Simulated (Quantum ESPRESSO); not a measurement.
## Input and output of a self-consistent single point for Co3SbO8 (R-3m, 12 atoms in the cell) (Quantum ESPRESSO)

Computed with PBEsol, PSlibrary PAW (PBE) pseudopotentials (plane waves; Quantum ESPRESSO).

Input:

```fortran
&CONTROL
   calculation = 'scf'
   prefix = 'run'
   outdir = './out'
   pseudo_dir = './'
   tprnfor = .true.
   tstress = .true.
/
&SYSTEM
   ibrav = 0
   nat = 12
   ntyp = 3
   ecutwfc = 55
   ecutrho = 330
   occupations = 'smearing'
   smearing = 'methfessel-paxton'
   degauss = 0.0073499
   nspin = 2
   starting_magnetization(1) = 0.333
   input_dft = 'pbesol'
/
&ELECTRONS
   conv_thr = 1.0e-11
   mixing_beta = 0.3
/
ATOMIC_SPECIES
Co    58.9332  Co.pbe-n-kjpaw_psl.1.0.0.UPF
Sb   121.7600  Sb.pbe-n-kjpaw_psl.1.0.0.UPF
O     15.9990  O.pbe-n-kjpaw_psl.0.1.UPF
CELL_PARAMETERS {bohr}
   5.527505839     3.191306984     9.025615430
  -5.527505839     3.191306984     9.025615430
   0.000000000    -6.382613968     9.025615430
ATOMIC_POSITIONS {crystal}
Co    0.000000000    0.500000000    0.500000000
Co    0.500000000    0.000000000    0.500000000
Co    0.500000000    0.500000000    0.000000000
Sb    0.000000000    0.000000000    0.000000000
O     0.243060000    0.719320000    0.243060000
O     0.756940000    0.280680000    0.756940000
O     0.243060000    0.243060000    0.719320000
O     0.756940000    0.756940000    0.280680000
O     0.719320000    0.243060000    0.243060000
O     0.280680000    0.756940000    0.756940000
O     0.728263000    0.728263000    0.728263000
O     0.271737000    0.271737000    0.271737000
K_POINTS {automatic}
5 5 5  0 0 0
```

Output (repeated stretches shortened):

```
     file Co.pbe-n-kjpaw_psl.1.0.0.UPF: wavefunction(s)  4S 3D renormalized
     file Sb.pbe-n-kjpaw_psl.1.0.0.UPF: wavefunction(s)  5S renormalized
     file O.pbe-n-kjpaw_psl.0.1.UPF: wavefunction(s)  2P renormalized

     Message from routine setup:
     using ibrav=0 with symmetry is DISCOURAGED, use correct ibrav instead
     G-vector sticks info
     --------------------
     sticks:   dense  smooth     PW     G-vecs:    dense   smooth      PW
     Sum        2773    1843    517                96797    52393    7991

     bravais-lattice index     =            0
     lattice parameter (alat)  =      11.0544  a.u.
     unit-cell volume          =     955.2694 (a.u.)^3
     number of atoms/cell      =           12
     number of atomic types    =            3
     number of electrons       =        80.00
     number of Kohn-Sham states=           48
     kinetic-energy cutoff     =      55.0000  Ry
     charge density cutoff     =     330.0000  Ry
     scf convergence threshold =      1.0E-11
     mixing beta               =       0.3000
     number of iterations used =            8  plain     mixing
     Exchange-correlation= PBESOL
                           (   1   4  10   8   0   0   0)

     crystal axes: (cart. coord. in units of alat)
               a(1) = (   0.500028   0.288691   0.816474 )
               a(2) = (  -0.500028   0.288691   0.816474 )
               a(3) = (   0.000000  -0.577383   0.816474 )

     reciprocal axes: (cart. coord. in units 2 pi/alat)
               b(1) = (  0.999944  0.577318  0.408260 )
               b(2) = ( -0.999944  0.577318  0.408260 )
               b(3) = (  0.000000 -1.154635  0.408260 )

     ./Co.pbe-n-kjpaw_psl.1.0.0.UPF
     Pseudo is Projector augmented-wave + core cor, Zval =  9.0
     Shape of augmentation charge: PSQ
     Using radial grid of 1193 points,  6 beta functions with:
     Q(r) pseudized with 0 coefficients

   [... lines left out ...]
         5        O      tau(   5) = (  -0.2381434   0.1374922   0.9842099  )
         6        O      tau(   6) = (   0.2381434  -0.1374922   1.4652108  )
         7        O      tau(   7) = (   0.0000000  -0.2749844   0.9842099  )
         8        O      tau(   8) = (   0.0000000   0.2749844   1.4652108  )
         9        O      tau(   9) = (   0.2381434   0.1374922   0.9842099  )
        10        O      tau(  10) = (  -0.2381434  -0.1374922   1.4652108  )
        11        O      tau(  11) = (   0.0000000   0.0000000   1.7838224  )
        12        O      tau(  12) = (   0.0000000   0.0000000   0.6655982  )

     number of k points=    19  Methfessel-Paxton smearing, width (Ry)=  0.0073
                       cart. coord. in units 2pi/alat
        k(    1) = (   0.0000000   0.0000000   0.0000000), wk =   0.0080000
        k(    2) = (   0.0000000  -0.2309271   0.0816520), wk =   0.0480000
        k(    3) = (   0.0000000  -0.4618542   0.1633039), wk =   0.0480000
   [... 16 lines left out ...]

     Dense  grid:    96797 G-vectors     FFT dimensions: (  64,  64,  64)

     Smooth grid:    52393 G-vectors     FFT dimensions: (  54,  54,  54)

     Initial potential from superposition of free atoms

     starting charge      79.9985, renormalised to      80.0000
     Self-consistent Calculation

     iteration #  1     ecut=    55.00 Ry     beta= 0.30
     Davidson diagonalization with overlap
     ethr =  1.00E-02,  avg # of iterations =  2.0

     total energy              =   -1149.09612629 Ry
     estimated scf accuracy    <       3.07198736 Ry

     total magnetization       =     4.86 Bohr mag/cell
     absolute magnetization    =     5.33 Bohr mag/cell

     iteration #  2     ecut=    55.00 Ry     beta= 0.30
     Davidson diagonalization with overlap
     ethr =  3.84E-03,  avg # of iterations =  2.0

     total energy              =   -1149.17039842 Ry
     estimated scf accuracy    <       7.99412284 Ry

     total magnetization       =     0.87 Bohr mag/cell
     absolute magnetization    =     1.92 Bohr mag/cell

     iteration #  3     ecut=    55.00 Ry     beta= 0.30
     Davidson diagonalization with overlap
     ethr =  3.84E-03,  avg # of iterations =  1.8

     total energy              =   -1150.04620857 Ry
     estimated scf accuracy    <       0.35558147 Ry

   [... lines left out ...]
     estimated scf accuracy    <          2.7E-11 Ry

     total magnetization       =     2.00 Bohr mag/cell
     absolute magnetization    =     2.11 Bohr mag/cell

     iteration # 21     ecut=    55.00 Ry     beta= 0.30
     Davidson diagonalization with overlap
     ethr =  1.00E-13,  avg # of iterations =  1.8

     Magnetic moment per site  (integrated on atomic sphere of radius R)
     atom   1 (R=0.134)  charge=  6.2150  magn=  0.5282
     atom   2 (R=0.134)  charge=  6.2150  magn=  0.5282
     atom   3 (R=0.134)  charge=  6.2150  magn=  0.5282
     atom   4 (R=0.143)  charge=  0.8607  magn=  0.0003
     atom   5 (R=0.134)  charge=  5.1962  magn=  0.0111
     atom   6 (R=0.134)  charge=  5.1962  magn=  0.0111
     atom   7 (R=0.134)  charge=  5.1962  magn=  0.0111
     atom   8 (R=0.134)  charge=  5.1962  magn=  0.0111
     atom   9 (R=0.134)  charge=  5.1962  magn=  0.0111
     atom  10 (R=0.134)  charge=  5.1962  magn=  0.0111
     atom  11 (R=0.134)  charge=  5.1475  magn=  0.0917
     atom  12 (R=0.134)  charge=  5.1475  magn=  0.0917
     End of self-consistent calculation

 ------ SPIN UP ------------

          k = 0.0000 0.0000 0.0000 (  6615 PWs)   bands (ev):

   -14.6521 -12.8155 -12.8155 -12.6611 -12.4833 -12.2007 -12.2007 -12.0330
    -3.9469  -0.9775  -0.9775  -0.4182  -0.2862  -0.1462  -0.1462   0.2098
     0.2098   0.7025   1.4401   1.4401   1.6592   1.6592   2.1093   2.2603
     2.6410   2.6410   2.9469   3.2361   3.2361   3.7093   3.7093   3.7999
     3.7999   3.9653   4.0786   4.2301   4.3073   4.3073   4.6891   4.9750
     4.9750   6.8462   7.1836   7.1836   7.5943   7.6175   7.6175   8.2327

          k = 0.0000-0.2309 0.0817 (  6567 PWs)   bands (ev):

   -14.5304 -13.0929 -12.8662 -12.6867 -12.3944 -12.2349 -12.1477 -11.9576
    -3.7025  -0.8580  -0.8122  -0.4339  -0.2539  -0.2434  -0.1321   0.2434
     0.2477   0.7890   1.1543   1.3344   1.4675   1.5396   2.1019   2.1723
     2.5359   2.6344   2.8346   2.9303   3.2954   3.4070   3.4578   3.9756
     3.9864   4.2246   4.3343   4.3491   4.4758   4.5209   4.7748   4.8342
     4.9175   6.7939   7.0128   7.1319   7.3504   7.4375   7.5623   8.5329

   [... 17 blocks of this kind left out ...]

 ------ SPIN DOWN ----------

          k = 0.0000 0.0000 0.0000 (  6615 PWs)   bands (ev):

   -14.6165 -12.7976 -12.7976 -12.5887 -12.3424 -12.1761 -12.1761 -11.9316
    -3.9096  -0.8937  -0.8937  -0.3767  -0.1099  -0.1099  -0.0092   0.3942
     0.3942   0.8709   1.6667   1.6667   1.7093   1.7093   2.2562   2.3907
     2.9350   2.9350   3.1375   3.2690   3.2690   3.7523   3.7523   4.2231
     4.3585   4.4852   4.4852   4.7038   4.8936   4.8936   5.3346   5.3346
     5.6082   7.2249   7.5117   7.5117   7.8432   7.9149   7.9149   8.3210

          k = 0.0000-0.2309 0.0817 (  6567 PWs)   bands (ev):

   -14.4959 -13.0575 -12.8472 -12.6069 -12.2928 -12.1798 -12.1243 -11.8711
    -3.6671  -0.7751  -0.7272  -0.3658  -0.1925  -0.1828   0.1320   0.4163
     0.4262   0.9468   1.2734   1.4450   1.6428   1.6750   2.2500   2.3303
     2.7609   2.8014   3.0399   3.0856   3.4349   3.5193   3.5746   4.2595
     4.6549   4.7256   4.7428   4.7832   4.9624   5.0711   5.1996   5.3003
   [... lines left out ...]
     the Fermi energy is     5.3355 ev
!    total energy              =   -1150.10982260 Ry
     total magnetization       =     2.00 Bohr mag/cell
     absolute magnetization    =     2.11 Bohr mag/cell
   [... lines left out ...]

     convergence has been achieved in  21 iterations

     Forces acting on atoms (cartesian axes, Ry/au):

     atom    1 type  1   force =    -0.00000000    0.00000000    0.00000000
     atom    2 type  1   force =    -0.00000000   -0.00000000   -0.00000000
     atom    3 type  1   force =    -0.00000000   -0.00000000   -0.00000000
     atom    4 type  2   force =    -0.00000000    0.00000000    0.00000000
     atom    5 type  3   force =     0.00898353   -0.00518664   -0.01623569
     atom    6 type  3   force =    -0.00898353    0.00518664    0.01623569
     atom    7 type  3   force =     0.00000000    0.01037328   -0.01623569
     atom    8 type  3   force =     0.00000000   -0.01037328    0.01623569
     atom    9 type  3   force =    -0.00898353   -0.00518664   -0.01623569
     atom   10 type  3   force =     0.00898353    0.00518664    0.01623569
     atom   11 type  3   force =     0.00000000    0.00000000   -0.02280267
     atom   12 type  3   force =     0.00000000    0.00000000    0.02280267

     Total force =     0.057159     Total SCF correction =     0.000005

          total   stress  (Ry/bohr**3)                   (kbar)     P=      -63.26
  -0.00050507   0.00000000  -0.00000000          -74.30        0.00       -0.00
   0.00000000  -0.00050507   0.00000000            0.00      -74.30        0.00
   0.00000000   0.00000000  -0.00027991            0.00        0.00      -41.18

   JOB DONE.
```

The run converged in 21 iterations.

The starting cell comes from a database of computed structures (which also holds hypothetical and non-ambient phases and stackings), without a prior relaxation at this level. The moments shrank to a small part of their start, a low-spin state that need not be the lowest. With a pressure of about -6 GPa the cell is away from its equilibrium volume at this level.

Cost on one core of a shared machine: roughly 10 min.
